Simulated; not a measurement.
Start from WSe2 in the 2H-MoS2 type structure (space group P6_3/mmc, No. 194; layered, stacked along the Cartesian z axis).

```xyz
6
Lattice="3.2305 0.0000 0.0000 -1.6153 2.7977 0.0000 0.0000 0.0000 12.4113" Properties=species:S:1:pos:R:3 pbc="T T T"
W      0.0000     1.8651     3.1028
W      1.6153     0.9326     9.3085
Se     0.0000     1.8651     7.6274
Se     1.6153     0.9326     1.4217
Se     1.6153     0.9326     4.7839
Se     0.0000     1.8651    10.9896
```

Method: plane-wave PAW DFT at the PBEsol-D3(BJ) level (unnamed code 420 eV), no spin-orbit coupling.

Base values:

```
Quantity           Result
---------------  --------
Volume per atom  18.70 Å³
```

It is then changed as follows: the layers are restacked (two layers a cell, both in the same orientation rather than antiparallel as in 2H, second shifted by a/√3 one way, start P-6m2; a/√3 is a third of the long diagonal of a hexagonal layer's cell, and shifts in brackets are in units of the in-plane vectors) and relaxed.

Starting cell:

```yaml
crystal:
  lattice:
    - [-1.61525, -2.79770, 0.00000]
    - [-1.61525, 2.79770, 0.00000]
    - [0.00000, 0.00000, -12.41131]
  atoms:
    - { symbol: Se, position: [0.66667, 0.33333, 0.00000] }
    - { symbol: W, position: [0.33333, 0.66667, 0.86455] }
    - { symbol: Se, position: [0.66667, 0.33333, 0.72910] }
    - { symbol: Se, position: [0.00000, 0.00000, 0.50000] }
    - { symbol: W, position: [0.66667, 0.33333, 0.36455] }
    - { symbol: Se, position: [0.00000, 0.00000, 0.22910] }
```

How does this affect the gap character and volume per atom?

The gap character (in this cell's own zone, which can be folded) stays indirect, Γ → K–Γ (41 % along), the 2H base also having its valence-band maximum at Γ and its conduction-band minimum on the K–Γ line; the volume per atom grows by 0.02 Å³ (18.70 Å³ → 18.72 Å³).

Spin-orbit coupling, missing from the scalar runs, can matter with W. No phonon test of stability was made. Labels are those of the standard path for the cell's own space group.
